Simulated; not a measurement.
ZnO under load (space group P6_3mc), PBEsol with spin-orbit coupling, rigid bands. Condition of this run: uniaxial stress zz = -2 GPa (compression positive) (the target of the relaxation). Band gap 0.66 eV, N_c = 1.33e18 cm⁻³ and N_v = 8.18e19 cm⁻³ at 300 K, conductivity masses along z (a = (3.22, 0.00, 0.00) Å; b = (-1.61, 2.78, 0.00) Å; c = (0.00, 0.00, 5.28) Å) of 0.148 mₑ (electrons) and 2.73 mₑ (holes). Take k_BT = 0.02585 eV.

Task: What thermal injection velocity √(2k_BT/πm) limits a ballistic channel along the direction named?

Result: 1.40e7 cm/s for electrons and 3.26e6 cm/s for holes, a ratio of √(m_h/m_e) = 4.29, for dilute carriers.

Task: A film of it is 8 nm thick, with its normal along the direction named. Estimate the confinement energies in an infinite well.

Result: ħ²π²/(2m t²) = 0.376 eV·nm²/(m/mₑ × t²) gives 39.7 meV for electrons and 2.15 meV for holes, so the gap would widen to about 0.70 eV. Finite barriers and nonparabolic bands lower this, and with several valleys or bands the heaviest mass along the normal sets the lowest level, not this average.

Task: Find the intrinsic carrier density and the intrinsic Fermi level.

Result: n_i = √(N_c N_v) exp(−E_g/2k_BT) = 1.04e19 × exp(−12.76) = 3.0e13 cm⁻³. The level lies (k_BT/2) ln(N_v/N_c) = 53 meV from mid-gap (positive towards the conduction band). Each 0.1 eV added to the gap lowers n_i by a factor of 6.9.

Rigid bands with the computed gap; masses take one relaxation time for all states. PBEsol puts ZnO's gap far below the measured one, so the real intrinsic density is lower by many orders of magnitude.
